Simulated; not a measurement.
# By hand: formation energy of NbRu (P4/mmm) from the elements

Subject: the formation energy of NbRu (P4/mmm) from the elements. Reaction: Ru (hcp) + Nb (bcc) → NbRu (P4/mmm). Negative: the products are lower in energy. The value is per atom of the solid.

NbRu (P4/mmm), 2 atoms in the cell; this is a cell whose start was taken from, or built on, an entry of a structure database, and that this text hasn't matched to a measured one; spin state with PBE: run without spin. Conventional cell: a = 3.0593 Å, b = 3.0593 Å, c = 3.4180 Å, α = 90.00°, β = 90.00°, γ = 90.00°.

Method: PAW, neutral cells at 0 K with nuclei at rest, on structures from PBE. The program runs with its PAW set soft_1. Other levels take these structures. The lattices are those relaxed with PBE, so at other levels the solids can be strained, which adds to the spread. A dispersion term (D3(BJ), or D4 for r2SCAN) was computed beside these levels and is taken off wherever the name lacks it.

Total energies of the cells in eV, at zero smearing width. They compare only within one column; the weights balance every element.

| cell | atoms | weight | r2SCAN | RPBE |
|---|---|---|---|---|
| NbRu (P4/mmm) | 2 | +2 | -10454.85644 | -10445.63005 |
| Ru (hcp) | 2 | −1 | -11781.47543 | -11772.04795 |
| Nb (bcc) | 1 | −2 | -4563.65637 | -4559.21047 |

r2SCAN: 2 × (-10454.85644) − (-11781.47543) − 2 × (-4563.65637) = -0.925 eV; dividing by 4 atoms gives -0.23 eV/atom.

RPBE: 2 × (-10445.63005) − (-11772.04795) − 2 × (-4559.21047) = -0.791 eV; dividing by 4 atoms gives -0.20 eV/atom.

What follows from the r2SCAN value: A formula unit of NbRu has 2 atoms, so it forms with -0.2312 × 2 = -0.462 eV, or -44.6 kJ/mol at 96.485 kJ/mol per eV.
